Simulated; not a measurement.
Consider a periodic stack without vacuum, rock-salt TiN (0 0 1) on silicon (0 0 1), 2 Zn added to 5 surface sites at each interface (film strained to the substrate, started from cuts of the bulks and a machine-learned relaxation; slabs Si60 and N48Ti48Zn4, which can lie off the formulas): substrate slab Si60, film N48Ti48Zn4, surface cells [[-3, -1], [-1, -2]] and [[0, -2], [4, 2]], film strained by +1.8 and +1.8 %, outermost planes Si/Si and NTi/NTi as cut, which need not be the usual terminations and can put a slab off its formula. Its start:

```xyz
160
Lattice="8.6488 0.0000 0.0448 0.0000 8.6488 0.0505 -1.5538 1.0620 32.0514" Properties=species:S:1:pos:R:3 pbc="T T T"
Si     7.0306     5.3875     2.0859
Si     3.4692     7.0399     2.1655
Si     4.9630     1.9035     2.0731
Si     1.7005     3.6250     1.9576
Si     0.0314     8.6522     2.2535
Si     5.5335     6.8762     1.0136
Si     1.5053     7.3681     0.9090
Si     3.1964     2.4471     0.5064
Si     0.3932     5.2099     0.7290
Si     6.5966     0.4333     1.2908
Si     7.7211     2.7109     4.8393
Si     4.3205     4.4187     4.8590
Si     5.9755     7.9043     4.9417
Si     2.4994     0.9935     4.8651
Si     0.8782     6.1109     4.9086
Si     6.0292     3.6165     3.4063
Si     2.6165     5.2568     3.4713
Si     4.2126     8.7998     3.5584
Si     0.8261     1.8823     3.4202
Si     7.7638     6.9853     3.6758
Si     6.8590     5.2702     7.6477
Si     3.3949     7.0049     7.6491
Si     5.1230     1.8194     7.6200
Si     1.6675     3.5369     7.6165
Si    -0.0731     8.7338     7.6329
Si     5.1320     6.1478     6.2751
Si     1.6734     7.8765     6.2754
Si     3.4084     2.6993     6.2359
Si    -0.0519     4.3970     6.2323
Si     6.8575     0.9758     6.2404
Si     7.6974     2.6500    10.3970
Si     4.2404     4.3935    10.3826
Si     5.9639     7.8556    10.4112
Si     2.5039     0.9377    10.3620
Si     0.7785     6.1233    10.3712
Si     5.9821     3.5356     9.0136
Si     2.5201     5.2649     9.0044
Si     4.2454     8.7306     9.0355
Si     0.7866     1.8015     8.9765
Si     7.7047     6.9947     9.0391
Si     6.8161     5.2028    13.1150
Si     3.3305     7.0180    13.1301
Si     5.0652     1.7971    13.1814
Si     1.6477     3.5309    13.1221
Si    -0.1579     8.6705    13.1580
Si     5.0865     6.1245    11.7548
Si     1.5988     7.8600    11.7649
Si     3.3725     2.6577    11.7549
Si    -0.0784     4.3736    11.7197
Si     6.7943     0.9216    11.7730
Si     7.5978     2.7194    15.9516
Si     4.5572     5.0889    15.8350
Si     5.6082     7.2325    15.7223
Si     2.3686     1.0522    15.9080
Si     0.6914     5.8472    15.8876
Si     5.8961     3.5726    14.5690
Si     2.5500     5.2856    14.5193
Si     4.1297     8.7112    14.5909
Si     0.6357     1.8073    14.4627
Si     7.6503     6.8492    14.5710
N      0.8094     5.6411    20.9204
N      5.1411     5.6373    20.9315
N      2.9779     7.8017    20.9653
N      7.3007     7.7988    20.9759
N      0.8190     1.3217    20.9102
N      5.1453     1.3188    20.9366
N      2.9795     3.4875    20.9400
N      7.3068     3.4760    20.9285
N      3.0004     5.6588    18.9163
N      7.3009     5.6549    18.9182
N      5.1458     7.8269    18.9430
N      0.8178     7.8301    18.9163
N      3.0132     1.3368    18.9190
N      7.3090     1.3054    18.9176
N      5.1488     3.4741    18.9034
N      0.8556     3.4758    18.8802
N      0.7827     5.6158    25.1518
N      5.1101     5.6135    25.1664
N      2.9432     7.7756    25.1714
N      7.2720     7.7766    25.1935
N      0.7820     1.2933    25.1313
N      5.1105     1.2938    25.1436
N      2.9465     3.4569    25.1509
N      7.2725     3.4558    25.1728
N      2.9606     5.6310    23.0683
N      7.2849     5.6269    23.0828
N      5.1248     7.7897    23.0889
N      0.7960     7.7919    23.0726
N      2.9629     1.3091    23.0534
N      7.2861     1.3055    23.0666
N      5.1267     3.4682    23.0619
N      0.7979     3.4677    23.0522
N      0.7617     5.5938    29.3259
N      5.0855     5.5841    29.3378
N      2.9084     7.7313    29.3240
N      7.2435     7.7429    29.3513
N      0.7536     1.2612    29.3200
N      5.0881     1.2643    29.2904
N      2.9331     3.4387    29.3036
N      7.2435     3.4367    29.3469
N      2.9331     5.6015    27.2865
N      7.2630     5.5967    27.3179
N      5.0982     7.7548    27.2898
N      0.7708     7.7672    27.2917
N      2.9271     1.2776    27.2565
N      7.2611     1.2817    27.2887
N      5.0996     3.4372    27.2835
N      0.7724     3.4419    27.2915
Ti     2.9763     5.6415    20.9671
Ti     7.2966     5.6249    20.9642
Ti     5.1442     7.7890    21.0010
Ti     0.8106     7.7969    20.9896
Ti     2.9769     1.3217    20.9721
Ti     7.3096     1.3258    20.9686
Ti     5.1554     3.4919    20.9655
Ti     0.8036     3.4898    20.9571
Ti     0.8035     5.6733    18.8667
Ti     5.1490     5.6435    18.8705
Ti     3.0235     7.8094    18.9752
Ti     7.2997     7.8178    18.9880
Ti     0.8698     1.3351    18.8967
Ti     5.1485     1.3326    18.9529
Ti     3.0141     3.5111    18.9571
Ti     7.2964     3.4576    18.8614
Ti     2.9451     5.6150    25.1475
Ti     7.2728     5.6137    25.1687
Ti     5.1098     7.7778    25.1649
Ti     0.7827     7.7781    25.1534
Ti     2.9454     1.2930    25.1284
Ti     7.2719     1.2935    25.1485
Ti     5.1110     3.4534    25.1442
Ti     0.7833     3.4545    25.1366
Ti     0.7950     5.6278    23.0570
Ti     5.1258     5.6268    23.0788
Ti     2.9588     7.7896    23.0925
Ti     7.2876     7.7871    23.1099
Ti     0.7965     1.3066    23.0437
Ti     5.1270     1.3062    23.0622
Ti     2.9601     3.4719    23.0689
Ti     7.2884     3.4689    23.0773
Ti     2.9143     5.5972    29.2687
Ti     7.2623     5.5851    29.3117
Ti     5.1104     7.6930    29.2602
Ti     0.7621     7.7456    29.2771
Ti     2.8863     1.2655    29.2431
Ti     7.2607     1.2696    29.2742
Ti     5.0820     3.4393    29.2597
Ti     0.7897     3.4584    29.3240
Ti     0.7703     5.5960    27.2482
Ti     5.1008     5.5914    27.2489
Ti     2.9306     7.7656    27.2594
Ti     7.2655     7.7633    27.2827
Ti     0.7677     1.2882    27.2162
Ti     5.0968     1.2778    27.2166
Ti     2.9266     3.4397    27.2413
Ti     7.2700     3.4408    27.2777
Zn     1.2340     7.8920    16.8736
Zn     0.8359     3.7120    16.8743
Zn     0.8047    10.1482    31.5790
Zn     4.7754     0.7953    31.1778
```

The start was prepared with a machine-learned potential, and the result is one local minimum, with the in-plane cell held and forces under 0.04 eV/Å; the film can end far from its bulk form.

Calculation: PBE (plane waves to 420 eV, PAW). No spin–orbit coupling; the runs are not spin-polarised; PBE gaps are too small against experiment. Its k-point mesh 3×3×1, Fermi–Dirac width 0.05 eV.

Problem. Predict the relaxed interface.

Solution. interface area: 74.8 Å²
period: 31.47 Å
heights between the nearest atoms of the two slabs at the two interfaces: 0.67 and 0.53 Å
Si–Zn contacts across the interfaces within 1.22 times the sum of covalent radii: 8, mean 2.42 Å
Si–Ti contacts across the interfaces within 1.22 times the sum of covalent radii: 6, mean 2.99 Å
estimate of the barrier: withheld, since the Fermi level falls at or inside a band of the host, which a slab this thin can't settle
